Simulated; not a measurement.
Results of PBE (PAW) for 1T (CdI2-type) MgCl2.

Numerical settings: plane-wave cutoff 500 eV, 12×12×8 k mesh (along the axes of the cell as run), Fermi–Dirac smearing 0.05 eV, scalar-relativistic PAW data made under PBE.

Cell (relaxed at this level):

```xyz
3
Lattice="3.6747 0.0000 0.0000 -1.8374 3.1824 0.0000 0.0000 0.0000 6.7898" Properties=species:S:1:pos:R:3 pbc="T T T"
Mg     0.0000     0.0000     0.0000
Cl     0.0000     2.1216     1.3726
Cl     1.8374     1.0608     5.4173
```

Task: What does this level give for the band gap?

Result: 
* **band gap**: 5.66 eV (on the SCF k mesh)

Note: the cell comes from a level without a dispersion term, which matters for the spacing of layers, chains or molecules; the volume lies 17 % above that of the published cell; the cell has widely spaced layers and the level no dispersion term, so their spacing and the moduli can rest on weak binding.

The computed numbers hold no vibrational or temperature effects.

It cost around 110 core-seconds (rough) of CPU time.
